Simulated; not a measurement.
## A cell of 75 Å² of the (0001) surface of 4H silicon carbide (H on every top atom; a constructed slab, bottom: 1 H on 1 bottom sites), relaxed from a rattled start

Calculation: PBE (plane waves to 420 eV, PAW).

Set-up: 90 atoms, 10.9 Å thick at the start with caps and adatoms (thin: gaps and levels are the slab's own); mesh 3x3x1; 0.01 eV smearing; dipole correction on; 9 atoms held, the rest relaxed; no symmetry held; no spin, no spin-orbit, no U.

gap of the slab on its k-mesh: 2.62 eV
highest filled level below the top vacuum level: 5.97 eV
energy released by relaxation: 5.98 eV
energy gained against the symmetric clean supercell: 0.000 eV
cost: around 14 core-minutes (rough)
